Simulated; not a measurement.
Start of a relaxation of rock-salt TaN (0 0 1) on beta Ga2O3 (0 0 1) (film strained to the substrate, faces as cut), prepared with a machine-learned potential:

```
CELL_PARAMETERS angstrom
      3.08342     0.00000    -0.01041
      3.08342    12.45496    -0.06261
      0.29251     4.55559    26.61975
ATOMIC_POSITIONS crystal
  Ga 0.06151 0.82916 0.10929
  Ga 0.17886 0.31229 0.10668
  Ga 0.40312 0.05302 0.19678
  Ga 0.35231 0.55665 0.20022
  Ga 0.62560 0.78708 0.22087
  Ga 0.67663 0.28434 0.21790
  Ga 0.89709 0.08588 0.08525
  Ga 0.78320 0.60245 0.09035
  Ga 0.33309 0.62409 0.32201
  Ga 0.30854 0.12618 0.32143
  Ga 0.53932 0.86152 0.41455
  Ga 0.62353 0.36109 0.41340
  Ga 0.87194 0.59392 0.43171
  Ga 0.82492 0.09505 0.43127
  Ga 0.03028 0.89670 0.30209
  Ga 0.06797 0.39416 0.30098
  O  0.07881 0.83133 0.17801
  O  0.13837 0.32853 0.17453
  O  0.43897 0.03154 0.12974
  O  0.35672 0.54420 0.13239
  O  0.97022 0.93733 0.05165
  O  0.09495 0.41286 0.04660
  O  0.36462 0.13359 0.03840
  O  0.23252 0.62824 0.04153
  O  0.82495 0.13087 0.20712
  O  0.77405 0.63531 0.20897
  O  0.64101 0.75094 0.10024
  O  0.75744 0.23341 0.10069
  O  0.32302 0.63573 0.39018
  O  0.29497 0.13678 0.39000
  O  0.56836 0.85363 0.34634
  O  0.61358 0.35143 0.34526
  O  0.18255 0.75256 0.27514
  O  0.19540 0.25202 0.27278
  O  0.50434 0.92974 0.24842
  O  0.51505 0.42820 0.24727
  O  0.96185 0.93773 0.42627
  O  0.04675 0.43724 0.42514
  O  0.91214 0.54558 0.31395
  O  0.88708 0.04736 0.31462
  O  0.53255 0.55125 0.48812
  O  0.23028 0.05143 0.48874
  O  0.68203 0.73400 0.46325
  O  0.73125 0.23444 0.46256
  N  0.01248 0.16642 0.62305
  N  0.74206 0.41394 0.62927
  N  0.50483 0.66656 0.62320
  N  0.28195 0.91387 0.63013
  N  0.65413 0.06277 0.56200
  N  0.35113 0.30550 0.55069
  N  0.07909 0.56291 0.56164
  N  0.89858 0.80566 0.55115
  N  0.06059 0.09975 0.79386
  N  0.81905 0.34925 0.79439
  N  0.56796 0.59985 0.79455
  N  0.31524 0.85041 0.79668
  N  0.67799 0.99714 0.72498
  N  0.42463 0.24932 0.72018
  N  0.17182 0.49925 0.72426
  N  0.92415 0.74963 0.72130
  N  0.12917 0.05072 0.96017
  N  0.85277 0.30481 0.96338
  N  0.65186 0.55095 0.96119
  N  0.41615 0.80606 0.96800
  N  0.75803 0.94762 0.89588
  N  0.47450 0.20005 0.88700
  N  0.22292 0.45142 0.89245
  N  0.00084 0.70250 0.88924
  Ta 0.64997 0.03949 0.63966
  Ta 0.37892 0.28382 0.63291
  Ta 0.11998 0.53956 0.63927
  Ta 0.90634 0.78369 0.63316
  Ta 0.01753 0.18071 0.53508
  Ta 0.67729 0.43599 0.54984
  Ta 0.48306 0.68090 0.53524
  Ta 0.31157 0.93643 0.55044
  Ta 0.68044 0.97124 0.80879
  Ta 0.44465 0.22061 0.80541
  Ta 0.19981 0.46883 0.80751
  Ta 0.94646 0.72021 0.80635
  Ta 0.05098 0.12709 0.71083
  Ta 0.79403 0.37748 0.71102
  Ta 0.54278 0.62901 0.71105
  Ta 0.29971 0.87623 0.71221
  Ta 0.79515 0.92461 0.98064
  Ta 0.47342 0.17729 0.96868
  Ta 0.26182 0.42419 0.97768
  Ta 0.06272 0.67845 0.97097
  Ta 0.12675 0.07261 0.87984
  Ta 0.83337 0.33193 0.88049
  Ta 0.61052 0.58022 0.88055
  Ta 0.38279 0.83063 0.88346
```

The numbers are results of PBE (plane waves to 420 eV, PAW), not measurements. Spin–orbit coupling is left out; the runs are not spin-polarised. Its k-point mesh 9×2×1, Fermi–Dirac width 0.05 eV.

Held fixed: cell quantities a, b, gamma; free forces relaxed under 0.04 eV/Å.

Q: What does it relax into, and how much energy is released?

A: The energy falls by 1.940 eV, and the end has space group P1.

```
CELL_PARAMETERS angstrom
      3.08322    -0.00018    -0.03699
      3.08276    12.45439    -0.14883
      0.06339     4.42878    26.81329
ATOMIC_POSITIONS crystal
  Ga 0.03827 0.82148 0.10926
  Ga 0.24780 0.29043 0.10788
  Ga 0.43187 0.03850 0.19620
  Ga 0.37567 0.54572 0.19956
  Ga 0.64313 0.77521 0.22067
  Ga 0.71601 0.27219 0.21676
  Ga 0.94032 0.06608 0.08494
  Ga 0.74797 0.59488 0.09146
  Ga 0.36122 0.61509 0.32308
  Ga 0.33395 0.11518 0.31842
  Ga 0.59136 0.85139 0.41400
  Ga 0.62931 0.36215 0.40809
  Ga 0.92142 0.58439 0.43330
  Ga 0.85680 0.08715 0.42627
  Ga 0.06024 0.88368 0.30161
  Ga 0.08807 0.38536 0.29833
  O  0.08859 0.82154 0.17854
  O  0.17527 0.31681 0.17402
  O  0.47352 0.01421 0.12942
  O  0.35420 0.53038 0.13301
  O  0.94875 0.93216 0.05345
  O  0.21267 0.39103 0.04864
  O  0.43364 0.13514 0.03851
  O  0.18853 0.61594 0.04527
  O  0.85507 0.11643 0.20756
  O  0.79980 0.62253 0.21030
  O  0.61878 0.74182 0.10278
  O  0.82708 0.21182 0.10520
  O  0.35582 0.63440 0.38993
  O  0.32071 0.12880 0.38676
  O  0.60384 0.84299 0.34611
  O  0.63824 0.33986 0.34227
  O  0.20755 0.74120 0.27511
  O  0.22297 0.24101 0.27098
  O  0.52708 0.91763 0.24861
  O  0.54731 0.41680 0.24622
  O  0.01354 0.92809 0.42552
  O  0.05897 0.43415 0.42082
  O  0.93923 0.53613 0.31342
  O  0.91205 0.03649 0.31288
  O  0.49459 0.54659 0.48235
  O  0.21271 0.06081 0.48533
  O  0.75342 0.72812 0.46687
  O  0.72386 0.23839 0.45705
  N  0.97750 0.17908 0.63452
  N  0.70717 0.43523 0.62855
  N  0.46474 0.68752 0.60328
  N  0.24079 0.92848 0.62805
  N  0.61489 0.08959 0.55897
  N  0.29667 0.31548 0.54691
  N  0.01209 0.57045 0.55469
  N  0.87119 0.84353 0.54395
  N  0.05118 0.11827 0.79597
  N  0.79983 0.36514 0.79311
  N  0.55726 0.60970 0.79629
  N  0.31846 0.85404 0.81309
  N  0.67206 0.99360 0.72699
  N  0.40273 0.26126 0.71916
  N  0.14561 0.51391 0.72162
  N  0.89817 0.76302 0.73314
  N  0.12493 0.05422 0.96255
  N  0.85750 0.30476 0.96542
  N  0.64511 0.54634 0.96569
  N  0.44172 0.79730 0.98473
  N  0.72451 0.95136 0.89425
  N  0.47202 0.20161 0.88822
  N  0.22548 0.44991 0.89252
  N  0.98226 0.69833 0.89442
  Ta 0.60861 0.05956 0.63861
  Ta 0.34129 0.30210 0.63236
  Ta 0.07597 0.56798 0.63515
  Ta 0.87480 0.79574 0.62490
  Ta 0.97419 0.19661 0.52596
  Ta 0.67374 0.44278 0.55207
  Ta 0.33802 0.68504 0.52742
  Ta 0.25009 0.95864 0.55104
  Ta 0.69320 0.98583 0.80793
  Ta 0.42618 0.23814 0.80673
  Ta 0.17880 0.48543 0.80635
  Ta 0.94751 0.72670 0.81240
  Ta 0.04309 0.12589 0.71615
  Ta 0.76564 0.39206 0.70875
  Ta 0.51326 0.64572 0.71443
  Ta 0.28058 0.88057 0.70501
  Ta 0.83495 0.91761 0.97760
  Ta 0.47319 0.17773 0.96950
  Ta 0.24245 0.42110 0.98020
  Ta 0.04383 0.68161 0.97423
  Ta 0.09923 0.07624 0.88112
  Ta 0.83930 0.33176 0.88088
  Ta 0.60557 0.57538 0.88357
  Ta 0.35517 0.82598 0.89715
```
